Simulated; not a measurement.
# Y-slab (2×2) on hBN (3×3), started at parallel, shifted by (2/3,1/3) (the planes next to the gap being B/N below and Y above; layers strained to one cell); the local minimum reached from a spacing of 2.1 Å, and another start can end elsewhere

Level of theory: PBE+D3(BJ) (plane waves to 420 eV, PAW). No spin–orbit coupling. Its k-point mesh 5×5×1, Fermi–Dirac width 0.05 eV. A dipole correction is on.

Both facing planes are buckled, and the gap (spacing) in height from the topmost B atoms to the lowest Y atom is 2.02 Å, the step of the vacuum level across the stack (top less bottom) is +0.32 eV and the in-plane strain of Y-slab against the same thin slab relaxed alone comes out as +6.2 %. The interaction energy of the frozen layers is -58.7 meV/Å² and the end of the far start of the same cell is spacing 2.02 Å, energy 0.0 meV/Å² against this one. The interaction energy without the D3 term at this geometry is -31.6 meV/Å² and the work functions of the lower and upper faces is 2.87 and 3.19 eV. The estimate of the barrier from a rigid shift of the sheet's edges is withheld, since binding this strong or this close can mix the sheet's bands with the metal's and the work function of the free Y-slab face comes out as 3.19 eV. The electron barrier by the Schottky–Mott rule, from the layers frozen as in the stack is 1.85 eV.

```
Y16B9N9
1.0
    7.52646     0.00000     0.00000
   -3.76323     6.51810     0.00000
    0.00000     0.00000    29.53000
B N Y
9 9 16
Direct
  0.11104   0.22207   0.31231
  0.11024   0.55512   0.31178
  0.11104   0.88896   0.31231
  0.44124   0.22062   0.32574
  0.44488   0.55512   0.31178
  0.44488   0.88976   0.31178
  0.77938   0.22062   0.32574
  0.77938   0.55876   0.32574
  0.77793   0.88896   0.31231
  0.21931   0.10965   0.31475
  0.22256   0.44511   0.31152
  0.22256   0.77744   0.31152
  0.55409   0.10817   0.32022
  0.55409   0.44591   0.32022
  0.55489   0.77744   0.31152
  0.89035   0.10965   0.31475
  0.89183   0.44591   0.32022
  0.89035   0.78069   0.31475
  0.51133   0.48867   0.40325
  0.51133   0.02266   0.40325
  0.97734   0.48867   0.40325
  0.00000   0.00000   0.39402
  0.66667   0.33333   0.49900
  0.67393   0.83697   0.49541
  0.16303   0.32607   0.49541
  0.16303   0.83697   0.49541
  0.50000   0.50000   0.58985
  0.50000   0.00000   0.58985
  0.00000   0.50000   0.58985
  0.00000   0.00000   0.58949
  0.66667   0.33333   0.68121
  0.66667   0.83333   0.68047
  0.16667   0.33333   0.68047
  0.16667   0.83333   0.68047
```
